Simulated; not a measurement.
Start from NbN in the rock salt structure (space group Fm-3m, No. 225; a = 4.412 Å; relaxed with 0.1 eV smearing). Axes: x, y, z lie along the cube axes.

The values are results of r2SCAN/PAW, scalar-relativistic without spin-orbit coupling, not measurements.

Base values:

| Quantity | Result |
|---|---|
| Volume per atom | 10.73 Å³ |

Perturbation: biaxial strain −2.39 %, plane normal [001] (Cartesian); in-plane vectors clamped, the third vector and the atoms free.

Q: Estimate the effect on the volume per atom.

A: The volume per atom falls by 0.40 Å³, from 10.73 Å³ to 10.34 Å³.

Q: Estimate the effect on the energy relative to the base.

A: The energy grows by 32 meV/atom.

Q: Estimate the effect on the in-plane stress.

A: The mean in-plane stress (compression positive) comes out as +21.3 GPa.

No symmetry-breaking start was tried, so stability is untested.
